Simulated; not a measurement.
Most stable of the computed structures of the (112) surface of diamond against the chemical potentials. Δμ(H) counts from half an H2 molecule at 0 K. Candidates: 1 pair of surface atoms bonded, H on both atoms of one pair (paired C at depth 0.0 Å) alone (1 C–C bonds formed; 1 C–C bonds broke); 1 pair of surface atoms bonded, one H, on a paired C at depth 0.0 Å (1 C–C bonds broke) [spin, 1.0 μB a cell]; 1 pair of surface atoms bonded, H on all but both atoms of one pair (paired C at depth 0.0 Å); 1 pair of surface atoms bonded, one H, on a one-bond C at depth 0.0 Å [spin, 1.0 μB a cell]; 1 pair of surface atoms bonded, H on every dangling bond; 1 pair of surface atoms bonded, H on 5 of 6 dangling bonds, none on a one-bond C at depth 0.0 Å [spin, 1.0 μB a cell]; 1 pair of surface atoms bonded, no caps (1 C–C bonds broke) [spin, 2.0 μB a cell]; 1 pair of surface atoms bonded, H on 5 of 6 dangling bonds, none on a paired C at depth 0.0 Å [spin, 1.0 μB a cell]; 1 pair of surface atoms bonded, H on 5 of 6 dangling bonds, none on a one-bond C at depth 0.7 Å [spin, 1.0 μB a cell]; unpaired: 0 pairs of surface atoms bonded, no caps (1 C–C bonds formed; 1 C–C bonds broke) [spin, 2.0 μB a cell]; 1 pair of surface atoms bonded, one H, on a one-bond C at depth 0.7 Å (1 C–C bonds broke) [spin, 1.0 μB a cell]. Reservoirs: C: graphite. These are constructed structures in small cells; real faces may alloy, dewet or reconstruct in larger ones, and not all known structures of the face are among them. Slabs of about 12 Å with all that they carry, Fermi-Dirac smearing of 0.025 eV. Bottom of the slabs: built like the top, H on every dangling bond, free. Relaxed from the named starts with such symmetry as they have, on meshes of like density; energies extrapolated to zero smearing; no spin-orbit coupling, no U. Spin-polarised runs, if any, are marked in brackets, and their order is one that fits the cell; the others ran without spin.

Level of theory: PBE (plane waves to 420 eV, PAW).

```json
[
 {"Δμ(H) (eV)": "-2.0", "lowest structure": "1 pair of surface atoms bonded, one H, on a one-bond C at depth 0.7 Å"},
 {"Δμ(H) (eV)": "-1.5", "lowest structure": "…"},
 {"Δμ(H) (eV)": "-1.0", "lowest structure": "…"},
 {"Δμ(H) (eV)": "-0.5", "lowest structure": "…"},
 {"Δμ(H) (eV)": "0.0", "lowest structure": "1 pair of surface atoms bonded, H on every dangling bond"}
]
```

What belongs in the gaps?


- -1.5, lowest structure: 1 pair of surface atoms bonded, one H, on a one-bond C at depth 0.7 Å
- -1.0, lowest structure: 1 pair of surface atoms bonded, H on every dangling bond
- -0.5, lowest structure: 1 pair of surface atoms bonded, H on every dangling bond
